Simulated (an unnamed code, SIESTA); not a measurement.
# Code comparison for Ba2N (R-3m, 3 atoms in the cell)

Relaxation of cell and atoms.

```yaml
crystal:
  lattice:
    - [2.05983, 1.18924, 7.81543]
    - [-2.05983, 1.18924, 7.81543]
    - [0.00000, -2.37848, 7.81543]
  atoms:
    - { symbol: Ba, position: [0.73193, 0.73193, 0.73193] }
    - { symbol: Ba, position: [0.26807, 0.26807, 0.26807] }
    - { symbol: N, position: [0.00000, 0.00000, 0.00000] }
```

Shared settings, as the unnamed code writes them: kpoints.mp_grid.grid = 8 8 8; scf.occupations.method = fermi_dirac; scf.occupations.width = 0.0037 Ry. Potentials and cutoffs stand in the table.

| code | model | final volume (Å³/atom) | cutoff |
|---|---|---|---|
| SIESTA | LDA PW92, numerical atomic orbitals DZP, PseudoDojo LDA standard norm-conserving potentials (rewritten from UPF to PSML) | 39.00 | grid 350 Ry |
| unnamed code | LDA (PW92), PAW files made with PBE | 31.76 | default |

The spread over the programs that give each value: final volume within 7.24 Å³/atom.

The gap between the two volumes is far too large for two programs with the same functional, and SIESTA's value shouldn't be taken as the LDA volume of Ba2N. Its DZP basis has only 31 functions for the whole cell and none of d type on barium, whose empty 5d states take part in the bonding. The programs treat the finite-basis stress differently while the cell relaxes: the unnamed code adds an estimate of it.

The starting cell comes from a database of computed structures (which also holds hypothetical and non-ambient phases and stackings), without a prior relaxation at this level. Its lattice was rescaled by a random factor within 2.5 % of one.

Keys are those of the unnamed code.
